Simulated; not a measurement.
## Convergence study of the plane-wave cutoff for BAs (R3m, 2 atoms in the cell)

```
BAs
1.0
    0.00000     2.38283     2.38283
    2.38283     0.00000     2.38283
    2.38283     2.38283     0.00000
B As
1 1
Direct
  0.00606   0.00606   0.00606
  0.25000   0.25000   0.25000
```

Method of the run: PBE (plane waves, PAW).

Base settings: basis.ecutwfc = 420 eV; kpoints.mp_grid.grid = 9 9 9; hamiltonian.xc = pbe; hamiltonian.pseudopotentials = {kind: paw} (the program's default PAW files); scf.occupations.method = fermi_dirac; scf.occupations.width = 0.02 eV.

The second cell is the first with its lattice scaled by 0.98.

The mesh stays at the base's, so the ladder's end is converged at best in this setting alone.

The first pressure column holds the program's estimate of the finite-basis (Pulay) stress, which hides part of the cutoff error; the other is without it.

Only quantities that move along the ladder and can be compared are tabulated.

The count of work is k-points × plane waves × bands × iterations; it is no time. 

The starting cell has typed, rounded lattice constants, without a prior relaxation at this level. Its lattice was rescaled by up to half a per cent. One atom was moved a little off its site on purpose. In the base run, with a pressure of about 4 GPa the cell is away from its equilibrium volume at this level.

| basis.ecutwfc | free energy less the last step's (meV/atom) | energy of the compressed cell less the first (meV/atom) | pressure (GPa) | pressure without the Pulay estimate (GPa) | largest difference of a force vector from the last step's (eV/Å) | count of work / last |
|---|---|---|---|---|---|---|
| 145 eV | 13648.50 | 92.10 | -14.56 | -470.16 | 0.038 | 0.066 |
| 170 eV | 6583.68 | 28.04 | 10.97 | -255.99 | 0.112 | 0.080 |
| 190 eV | 3612.85 | 25.80 | 8.23 | -161.89 | 0.018 | 0.099 |
| 210 eV | 1867.73 | 68.82 | 8.04 | -98.93 | 0.047 | 0.099 |
| 230 eV | 885.07 | 55.65 | 6.76 | -55.09 | 0.066 | 0.11 |
| 250 eV | 412.01 | 39.85 | 4.07 | -27.91 | 0.043 | 0.13 |
| 295 eV | 69.51 | 43.80 | 3.91 | -2.20 | 0.007 | 0.17 |
| 335 eV | 17.46 | 43.56 | 4.03 | 2.48 | 0.001 | 0.17 |
| 380 eV | 3.83 | 43.75 | 4.02 | 3.65 | 0.001 | 0.23 |
| 420 eV | 1.25 | 43.52 | 3.98 | 3.88 | 0.000 | 0.27 |
| 460 eV | 0.54 | 43.51 | 3.98 | 3.94 | 0.000 | 0.31 |
| 505 eV | 0.28 | 43.53 | 3.98 | 3.97 | 0.000 | 0.36 |
| 565 eV | 0.18 | 43.51 | 3.98 | 3.97 | 0.000 | 0.44 |
| 630 eV | 0.11 | 43.50 | 3.97 | 3.97 | 0.000 | 0.47 |
| 735 eV | 0.04 | 43.49 | 3.97 | 3.97 | 0.000 | 0.62 |
| 840 eV | 0.02 | 43.49 | 3.97 | 3.97 | 0.000 | 0.73 |
| 1010 eV | 0.00 | 43.49 | 3.97 | 3.97 | 0.000 | 1.0 |

Coarsest basis.ecutwfc that holds the free energy within 5 meV/atom of the last step, with all finer ones: 380 eV, at 0.23 of the last step's count of work; the step before is off by 17 meV/atom.

Coarsest basis.ecutwfc that holds the pressure within 0.1 GPa of the last step, with all finer ones: 250 eV, at 0.13 of the last step's count of work; the step before is off by 2.8 GPa.

Coarsest basis.ecutwfc that holds the pressure without the Pulay estimate within 0.5 GPa of the last step, with all finer ones: 380 eV, at 0.23 of the last step's count of work; the step before is off by 1.5 GPa.

The energy difference between the two cells stays within 1 meV/atom of the last step's from 295 eV on, the total only from 460 eV on: much of the error is common to both cells and cancels.

At the lowest cutoff the pressure without the Pulay estimate lies 474 GPa under the last step's, the usual sign of Pulay stress in an incomplete plane-wave basis.

Keys are those of the program.
